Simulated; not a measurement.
A free linear chain of W atoms, dimerised (two atoms a period, with short and long spacings in turn), relaxed period 4.826 Å, atoms relaxed at each strain.

| strain | energy (meV a period) | axial force (nN) |
|---|---|---|
| -0.015 | +13.2 | -0.60 |
| +0.015 | +11.2 | +0.47 |

These are PBE (plane waves to 420 eV, PAW) values and carry that method's errors. Mesh 1×1×68. Collinear spin, started with parallel moments, which vanish. Periodic along z alone, with about 11 Å of vacuum beside it. A hypothetical model. It keeps the symmetry and period of its start, so it need not be a minimum against all distortions. Values not marked SOC lack spin–orbit coupling. Buckling under compression is shut out by symmetry and the short period. Energies are free energies at a Fermi–Dirac width of 0.02 eV, from the unstrained cell.

Problem. Work out the axial stiffness dF/dε in two ways.

Solution. From the forces: (+0.47 − (-0.60))/0.030 = 35.7 nN. From the energies: (E₊ + E₋)/(ε² c) = 0.0244 eV/(0.015² × 4.826 Å) = 22.47 eV/Å = 36.0 nN. The two agree to within 1 %.
